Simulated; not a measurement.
# Effect of Ga → In on GaN

Consider GaN in the wurtzite structure (space group P6_3mc, No. 186; a = 3.183 Å, c = 5.186 Å).

Modification: In takes the place of Ga on all its sites; the structure is relaxed again.

Computed with PBEsol, no SOC, earlier PAW set. k-mesh 11×11×6 (Γ-centred); smearing 0.05 eV (Fermi–Dirac), for the changed cell.

```json
[
 {"quantity": "density", "base": "6.11 g/cm³", "changed": "6.91 g/cm³", "shift": "+0.80 g/cm³"},
 {"quantity": "lattice parameter a", "base": "3.183 Å", "changed": "3.537 Å", "shift": "+0.3546 Å"},
 {"quantity": "c/a ratio", "base": "1.629", "changed": "1.615", "shift": "-0.014"},
 {"quantity": "space group", "base": "P6_3mc (No. 186)", "changed": "P6_3mc (No. 186)", "shift": "–"},
 {"quantity": "shortest interatomic distance", "base": "1.946 Å", "changed": "2.156 Å", "shift": "+0.2106 Å"},
 {"quantity": "band gap", "base": "1.88 eV", "changed": "zero", "shift": "–"}
]
```

Final structure:

```
InN
1.0
    3.53735     0.00000     0.00000
   -1.76867     3.06343     0.00000
    0.00000     0.00000     5.71393
In N
2 2
Direct
  0.66667   0.33333   0.00204
  0.33333   0.66667   0.50204
  0.66667   0.33333   0.62316
  0.33333   0.66667   0.12316
```

Cost of the whole job for the changed cell (relaxation, final SCF and bands): roughly 50 core-seconds.

Stability against distortions was not tested. The final runs are not spin-polarised. The zero or small gap of InN can change with the level of theory.
